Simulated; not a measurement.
The parent structure is SnTe in the rock salt structure (space group Fm-3m, No. 225; a = 6.3697 Å).

Structures relaxed with r2SCAN (PAW, no spin-orbit coupling).

Base:

Simulated powder pattern, Co Kα, λ = 1.79026 Å (kinematic, ideal powder, no thermal factors, no anomalous dispersion; the 14 strongest lines at most, above 2 %, up to 2θ = 90°):

```
2θ (°)  I/Imax (%)    hkl
------  ----------  -----
32.65          100  (200)
46.84           74  (220)
58.26           26  (222)
68.41           12  (400)
77.87           34  (420)
87.02           27  (422)
```

One thing is altered: every lattice vector is shortened by 1.50 %, atoms relaxed at fixed cell.

### Question
How do the reflections move or split?

### Answer

Simulated powder pattern, Co Kα, λ = 1.79026 Å (kinematic, ideal powder, no thermal factors, no anomalous dispersion; the 14 strongest lines at most, above 2 %, up to 2θ = 90°):

```json
[
 {"2θ (°)": "33.16", "I/Imax (%)": "100", "hkl": "(200)"},
 {"2θ (°)": "47.60", "I/Imax (%)": "74", "hkl": "(220)"},
 {"2θ (°)": "59.24", "I/Imax (%)": "26", "hkl": "(222)"},
 {"2θ (°)": "69.60", "I/Imax (%)": "12", "hkl": "(400)"},
 {"2θ (°)": "79.29", "I/Imax (%)": "34", "hkl": "(420)"},
 {"2θ (°)": "88.68", "I/Imax (%)": "27", "hkl": "(422)"}
]
```

The indices refer to the base's conventional cell; one index is shown for lines that coincide.

The cells carry an imposed strain or load. No phonon test of stability was made. All final runs are without spin polarisation.
